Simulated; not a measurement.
A computed series for LiNbO3: pressure series

Start from LiNbO₃ (space group R-3c, No. 167; a = 5.185 Å, c = 13.689 Å (hexagonal axes)).

This is the paraelectric high-temperature phase, not the polar R3c ground state. Cell and atoms are relaxed at each pressure within the R-3c symmetry, which keeps the polar distortion out.

Computed with r2SCAN, PAW, 500 eV (without spin-orbit coupling).

```csv
variant,lattice parameter a,band gap
base,9.798 bohr,2.97 eV
pressure −2 GPa,9.842 bohr,2.93 eV
pressure −1 GPa,9.820 bohr,2.95 eV
pressure 0.3 GPa,9.792 bohr,2.98 eV
pressure 0.7 GPa,9.783 bohr,2.99 eV
pressure 1.5 GPa,9.767 bohr,3.01 eV
pressure 3 GPa,9.737 bohr,3.04 eV
pressure 5 GPa,[?],[?]
pressure 7.5 GPa,9.659 bohr,3.11 eV
pressure 10 GPa,9.621 bohr,3.13 eV
```

Task: Complete the table.

Result: 
- pressure 5 GPa, lattice parameter a: 9.701 bohr
- pressure 5 GPa, band gap: 3.08 eV

Load acts through the strain it causes; cell and atoms are relaxed under it. No phonon test of stability was made. Competing high-pressure phases were not computed.
